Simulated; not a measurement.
Start from Rh in the fcc (Cu type) structure (space group Fm-3m, No. 225; a = 3.832 Å; relaxed with 0.1 eV smearing). Axes: x, y, z lie along the cube axes.

All numbers come from plane-wave PAW DFT at the PBE level (unnamed code 420 eV), scalar-relativistic without spin-orbit coupling, earlier PAW set.

Modification: the cell is compressed by 3.77 % along y with no lateral relaxation, atoms relaxed at fixed cell.

### Question
Predict the stress tensor and what it implies for the stiffness.

### Answer
Stress of the strained cell less that of the base (GPa, compression positive):
```
    7.9     0.0     0.0
    0.0    17.3     0.0
    0.0     0.0     7.9
```

Then −Δσ_ii/ε with ε = -0.0377 gives secant stiffness values (nonlinear terms included at this strain): C22 ≈ 458 GPa, C12 ≈ 211 GPa and C23 ≈ 211 GPa.

As a check, the harmonic strain energy −½ V₀ Δσ:ε is 29 meV/atom; the computed energy rise is 27 meV/atom.

Whether these cells are dynamically stable was not tested. The final runs are not spin-polarised.
